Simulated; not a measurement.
## Worked example: self-consistent single point of a (100) slab of Pb (cut from a parent of space group no. 225; 4 atoms in the cell)

Level of theory: PBE (plane waves, PAW).

The input file:

Input:
```yaml
crystal:
  lattice:
    - [3.468844, 0.000000, 0.000000]
    - [-3.468844, 3.468844, 0.000000]
    - [0.000000, 0.000000, 23.484300]
  atoms:
    - { symbol: Pb, position: [0.000000, 0.000000, 0.446886] }
    - { symbol: Pb, position: [1.000000, 0.500000, 0.340653] }
    - { symbol: Pb, position: [0.000000, 0.000000, 0.659347] }
    - { symbol: Pb, position: [1.000000, 0.500000, 0.553114] }
basis:
  ecutwfc: 420.0 eV
kpoints:
  mp_grid: { grid: [11, 11, 1] }
hamiltonian:
  xc: pbe
  pseudopotentials: { kind: paw }
efield:
  axis: 3
  dipole_correction: true
scf:
  occupations: { method: cold, width: 0.05 eV }
output:
  forces: true
  eigenvalues: true
```

Output (repeated stretches shortened):

```
Pseudopotentials: kind: paw
Pseudopotential: Pb, paw, valence charge 14
Crystal: 4 atoms, lattice volume = 282.584 Å³
Basis set: ecut = 420 eV, 5459 PW (Γ), exchange–correlation on 48×72×320 points (8 copies of the dense FFT grid, shifted against one another)
Bands: 34, of which v1, the nominal top of the filled ones, is band 28 counted from 1 (27 counted from 0)
Symmetry: 8 space group operations
k-points: 21 of 121
Initial density: superposition of atomic densities (neutral atoms: chi_scale 0, normalization atom), corrected by the library's trained network
Initial wavefunctions: pseudopotential atomic-orbital guess
Eigensolver: davidson
Functional: x = pbe(κ = 0.804, μ = 0.2195149727645171), c = pbe(β = 0.06672455060314922)
SCF iter   1: F=—  HF=-47625.141780 eV  |F-HF|=—  |Δ(HF+E_count)|=         —  Δρ=1.12e-3  dr2=9.99e-3  ethr=1.77e-3  p=0.000 e·Å  D=6.79e-14 V/Å  ΔV_dip=-0.00 eV  dr2_dipole=1.29e-8  V_vac-E_F(+/−)=3.54/3.54 eV  ⟨swp⟩=8.3  Hψ=3392  notcnv=0
all-band conjugate gradients solve this SCF's bands
efield: sawtooth ramp at fractional position 0.9500 (placed from the atoms, in the widest stretch of the axis that holds none …
preconditioner: auto → LDOS
SCF iter   2: F=—  HF=-47625.143569 eV  |F-HF|=—  |Δ(HF+E_count)|=   1.79e-3  S|Δr|=    0.00e0  Δρ=5.69e-4  dr2=1.98e-3  ethr=1.78e-5  p=0.000 e·Å  D=1.23e-5 V/Å  ΔV_dip=-0.00 eV  dr2_dipole=3.94e-8  V_vac-E_F(+/−)=3.64/3.64 eV  ⟨swp⟩=2.3  Hψ=1556  [...]
SCF iter   3: F=—  HF=-47625.143356 eV  |F-HF|=—  |Δ(HF+E_count)|=   2.14e-4  S|Δr|=    0.00e0  Δρ=3.24e-4  dr2=4.16e-4  ethr=3.54e-6  p=-0.000 e·Å  D=-2.13e-6 V/Å  ΔV_dip=0.00 eV  dr2_dipole=1.11e-7  V_vac-E_F(+/−)=3.64/3.64 eV  ⟨swp⟩=2.0  Hψ=1297  [...]
SCF iter   4: F=—  HF=-47625.143280 eV  |F-HF|=—  |Δ(HF+E_count)|=   7.63e-5  S|Δr|=    0.00e0  Δρ=7.19e-5  dr2=1.89e-5  ethr=7.42e-7  p=-0.000 e·Å  D=-8.61e-7 V/Å  ΔV_dip=0.00 eV  dr2_dipole=1.51e-8  V_vac-E_F(+/−)=3.65/3.65 eV  ⟨swp⟩=2.0  Hψ=1195  [...]
SCF iter   5: F=—  HF=-47625.143325 eV  |F-HF|=—  |Δ(HF+E_count)|=   4.57e-5  S|Δr|=    0.00e0  Δρ=2.59e-5  dr2=2.26e-6  ethr=3.37e-8  p=-0.000 e·Å  D=-4.73e-7 V/Å  ΔV_dip=0.00 eV  dr2_dipole=1.37e-9  V_vac-E_F(+/−)=3.65/3.65 eV  ⟨swp⟩=2.0  Hψ=1280  [...]
SCF iter   6: F=—  HF=-47625.143325 eV  |F-HF|=—  |Δ(HF+E_count)|=   7.67e-8  S|Δr|=    0.00e0  Δρ=4.20e-6  dr2=1.10e-7  ethr=4.03e-9  p=-0.000 e·Å  D=-3.59e-8 V/Å  ΔV_dip=0.00 eV  dr2_dipole=1.93e-11  V_vac-E_F(+/−)=3.65/3.65 eV  ⟨swp⟩=2.0  Hψ=1273 [...]
SCF iter   7: F=-47625.143325 eV  HF=-47625.143325 eV  |F-HF|=3.94e-9  |Δ(HF+E_count)|=   3.34e-8  S|Δr|=    0.00e0  Δρ=1.46e-6  dr2=1.27e-8  ethr=1.79e-10  p=-0.000 e·Å  D=-1.60e-8 V/Å  ΔV_dip=0.00 eV  dr2_dipole=3.14e-12  V_vac-E_F(+/−)=3.65/3.65 [...]
SCF 1 converged in 7 iterations: F = -47625.143325 eV  dr2 = 1.27e-8
SCF converged after 7 iterations
Stability not checked (fill_not_monotonic)
Free energy (F): -47625.143325 eV
Harris-Foulkes:  -47625.143325 eV  (|F-HF|=3.94e-9)
Internal energy: -47625.141488 eV  (E = F + TS)
E sigma→0 (E₀):  -47625.142713 eV
Entropy (-TS):   -0.001837 eV (-0.459 meV/atom)
Fermi energy:    2.677857 eV
Dipole field:    D = 0.000002 V/Å  (p = 0.000003 e·Å, saw-weighted, corrected)
Work function:   Φ+ = 3.6501 eV   Φ− = 3.6502 eV
Levels:          The Fermi level and band energies are counted from a zero that moves with the ramp; work functions are not
--- Per-component energies (eV) ---
  E_band       = -614.149261
  E_kinetic    = 1154.059638
  E_local      = -35549.044540  (includes V_loc(G=0)·N_el)
  E_nonlocal   = 1398.108805
  E_hartree    = 17124.954589
  E_xc         = -881.803967
  E_vxc        = -528.146577  (∫ρ·V_xc dr)
  E_paw        = -41622.264912  (= ΣΔE_a)
  E_vpaw       = -1339.034377  (= ΣTr[D̂ρ^β])
  E_aug_tail   = 0.000189  (compensation charges beyond the density's cutoff)
  E_efield     = 0.000000  (sawtooth field / dipole correction)
  E_vefield    = 0.000000  (∫n·V_field dr)
  E_ewald      = 10750.848711
  E_smearing   = -0.001837  (= −TS)
  E_closure    = 0.000000  (closes the sum)
  Σ components = -47625.143325   (vs F -47625.143325, Δ=0.00e0)
--- Forces (eV/Å), atoms counted from 1 ---
  atom   1  Pb    -0.00000000     0.00000000    -0.52891896
  atom   2  Pb    -0.00000000     0.00000000     0.15663396
  atom   3  Pb    -0.00000000     0.00000000    -0.15663401
  atom   4  Pb     0.00000000     0.00000000     0.52891889
  max |Σ_I F_I| component: 1.18e-7 eV/Å
--- Band table (eV; the first three rows and the last of 21) ---
  k-point 0: bands = ["-14.6644", "-14.6081", "-14.5551", "-14.5520", "-14.5276", "-14.4916", "-14.4650", "-14.4650", "-14.4257", "-14.3831", "-14.3807", "-14.3807", "-14.3388", "-14.2955", "-14.2845", "-14.2845", "-14.2521", "-14.2362", "-14.2138", [...]
  k-point 1: bands = ["-14.6482", "-14.5941", "-14.5446", "-14.5397", "-14.5154", "-14.4847", "-14.4696", "-14.4612", "-14.4181", "-14.3917", "-14.3893", "-14.3720", "-14.3355", "-14.3185", "-14.2935", "-14.2702", "-14.2615", "-14.2414", "-14.2280", [...]
  k-point 2: bands = ["-14.6119", "-14.5638", "-14.5193", "-14.5059", "-14.4919", "-14.4786", "-14.4671", "-14.4515", "-14.4088", "-14.3964", "-14.3955", "-14.3518", "-14.3492", "-14.3338", "-14.3118", "-14.2786", "-14.2722", "-14.2655", "-14.2448", [...]
  k-point 20: bands = ["-14.6197", "-14.6166", "-14.5554", "-14.5520", "-14.4951", "-14.4927", "-14.4748", "-14.4720", "-14.3494", "-14.3483", "-14.2956", "-14.2948", "-14.2550", "-14.2520", "-14.2379", "-14.2352", "-14.1945", "-14.1928", [...]
```

The run converged in 7 iterations.

The starting cell comes from a database of computed structures (which also holds hypothetical and non-ambient phases and stackings), without a prior relaxation at this level. The slab is cut from that crystal, and its faces are unrelaxed. Its lattice was rescaled in the plane by a random factor within 2.5 % of one. Spin-orbit coupling is off.
